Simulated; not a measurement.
How the band gap of HgTe (P3₂21, No. 154, 6 atoms in the cell; start mp-1071269; a measured phase of this formula has another space group) moves with the method

No measured value is used here.

Question: Put these levels in order of the band gap that they give for HgTe (P3₂21, No. 154, 6 atoms in the cell; start mp-1071269; a measured phase of this formula has another space group), smallest first: HSE06, PBE0, dielectric-dependent PBEsol hybrid, r²SCAN0.

Answer: dielectric-dependent PBEsol hybrid (0.51 eV), HSE06 (0.79 eV), PBE0 (1.34 eV), r²SCAN0 (1.51 eV)

Computed values are for a static lattice. Levels without +SOC have no spin–orbit coupling; where heavier elements are present it shifts gaps, mostly down, and can invert bands.  The dielectric-dependent PBEsol hybrid took an exact-exchange fraction of 0.050 (1/ε∞ as computed). Values are at the PBEsol cell. Cutoffs differ between the levels. The program's density-functional and Hartree–Fock values are scalar-relativistic unless marked +SOC, with PAW data made under PBE.

A start named mp-… is a Materials Project structure, which need not be a measured phase.
